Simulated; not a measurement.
Functionals compared on a constructed model of the (111) surface of silicon, (√3x√3)R30° Sn adatom at H3 (bottom of the slab: 3 H on 3 bottom sites), in the program (plane waves, PAW). The structure was relaxed with PBE; the other rows are single points on it. Cutoff 420 eV (500 eV for r2SCAN).

Set-up: 28 atoms, 13.1 Å thick at the start with caps and adatoms (thin: gaps and levels are the slab's own); mesh 5x5x1; 0.025 eV smearing; dipole correction on; 6 atoms held, the rest relaxed; held to the start's symmetry, so lower structures may exist; spin-polarised, ending with about 0.3 μB a cell, a value that depends on the mesh; orders that need a larger cell were not tried, no spin-orbit, no U. The slab shows no gap on its mesh. In PBE it lies 0.14 eV a 1x1 cell over the lowest computed structure of the same composition ((√3x√3)R30° Sn adatom at T4). These notes are the PBE run's. r2SCAN: The program's check for a lower electronic state was not made.

```tsv
functional	work function of the top face (eV)	rough cost of the single point
PBE	4.16	–
r2SCAN	?	very roughly 5 core-minutes
```

Q: Complete the blanks.

A: 
- r2SCAN, work function of the top face (eV): 4.26

The program is a code for electronic structure.
